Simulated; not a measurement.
# zinc-blende CdTe: the defect Bi on the Te site (Bi_Te)

Calculation: PBE, PAW (plane waves to 420 eV). Cell: 64 sites, 2×2×2 repeats of a cell of 8 atoms; final energies on a 2×2×2 shifted mesh. Site at the start: the Te site. Finite-size correction: monopole term and site-potential alignment. Dielectric constants: PBE linear response of the host. Host gap at this level: 0.58 eV. A cell of this size leaves errors of a few tenths of an eV. The semilocal functional narrows the gap, so deep levels can fall outside it. Spin–orbit coupling is left out, which matters for these heavy elements. Each state is the lowest found from its start.

Formation energies E_f are given with the Fermi level at the valence-band maximum. Chemical conditions: Te-rich (Δμ(Te) = 0.00 eV, Δμ(Bi) = -0.60 eV, bounded by Bi2Te3; only phases computed here count, gases as isolated molecules at 0 K). Reference phases: Bi: rhombohedral Bi, Te: trigonal Te.

Charges with a result: +1, 0, −1. Others weren't obtained, and one of them could lie lower, also by skipping a charge.

```
charge         moment (μB)  largest move off a lattice site (Å)  image correction with alignment (eV)  E_f, Te-rich (eV)  above the lowest spin state (eV)
------  ------------------  -----------------------------------  ------------------------------------  -----------------  --------------------------------
+1*                    2.0                                 0.08                                     –                  –                              0.00
+1*     not spin-polarised                                 0.06                                     –                  –                              0.04
0                      1.0                                 0.08                                  0.00               2.56                              0.00
−1      not spin-polarised                                 0.05                                  0.10               2.85                              0.00
```

* At this level the carrier isn't localised at the defect: at charge +1 holes occupy the valence band. Such a state is shallow or no state of the defect, and this cell gives it no level.

Transition levels above the valence-band maximum: ε(0/−1) = 0.29 eV. On the lower envelope of the bound states, inside the gap: (0/−1) at 0.29 eV.
